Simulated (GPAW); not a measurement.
GPAW is run on Cs2S3 (Cmc2_1, 10 atoms in the cell), and the run fails. The aim is a self-consistent single point with DFT PBEsol, plane waves, GPAW PAW datasets PBEsol (made by gpaw-setup).

Cell that was meant: a = 6.7430 Å, b = 6.7430 Å, c = 8.1726 Å, α = 90.00°, β = 90.00°, γ = 109.63°.

Part of the input:

```python
                                [0.945500, 0.615100, 0.855100],
                                [0.054500, 0.384900, 0.355100],
                                [0.432700, 0.567300, 0.683900],
                                [0.567300, 0.432700, 0.183900]])

calc = GPAW(mode={'name': 'pw', 'ecut': 550},
            xc='PBEsol',
```

Output, abridged:

```
Input parameters:
  convergence: {forces: 0.001}
  kpts: {gamma: True,
         size: (4, 4, 4)}
  maxiter: 120
  mode: {ecut: 550,
         name: pw}
  nbands: -14
  occupations: {name: marzari-vanderbilt,
                width: 0.136}
  symmetry: {symmorphic: False,
             tolerance: 0.0005}
  xc: PBEsol

species:
  S:
    name: Sulfur
    Z: 16.0
    valence: 6
    core: 10
    charge: 0.0
    file: S.PBEsol.gz

    # Using partial waves for S as LCAO basis

  Cs:
    name: Caesium
    Z: 55.0
    valence: 9
    core: 46
    charge: 0.0
    file: Cs.PBEsol.gz

    # Using partial waves for Cs as LCAO basis

Reference energy: -911901.473788  # eV

Spin-paired calculation

Convergence criteria:
 Maximum [total energy] change in last 3 cyles: 0.0005 eV / valence electron
 Maximum integral of absolute [dens]ity change: 0.0001 electrons / valence electron
 Maximum integral of absolute [eigenst]ate change: 4e-08 eV^2 / valence electron
 Maximum change in the atomic [forces] across last 2 cycles: 0.001 eV/Ang OR
Maximum error relative to the maximum force is below inf
 Maximum number of scf [iter]ations: 120

Traceback (most recent call last):
   [... frames left out ...]
ValueError: K-points can only be used with PBCs!
```

Problem. Read the log: what does the program object to, and what is the fix?

Solution. The fault is periodic boundary conditions left out; here the program stops on it instead of giving results. To fix it, switch periodicity on. The program stopped before any SCF iteration.

An input that runs soundly differs in these lines (not the only fix; some lines may just follow from the change or write a value another way):
```diff
-                                [0.567300, 0.432700, 0.183900]])
+                                [0.567300, 0.432700, 0.183900]],
+              pbc=True)
```

With that input, the run converged in 30 iterations: free energy E − TS (from the program's reference atoms) -38.2254 eV; Fermi level (on the code's own zero) 3.94 eV; pressure -1.58 GPa; largest force (vector length) 0.847 eV/Å (DFT PBEsol, plane waves, GPAW PAW datasets PBEsol (made by gpaw-setup)).

On the sound input: the starting cell comes from a database of published, mostly measured structures (it also holds non-ambient and calculated ones), without a prior relaxation at this level. Its lattice was rescaled by a random factor within 2.5 % of one. The run gives an indirect gap of 1.18 eV on its k-mesh; the Fermi level lies close to the valence band edge, where the smearing shifts the occupations away from two.
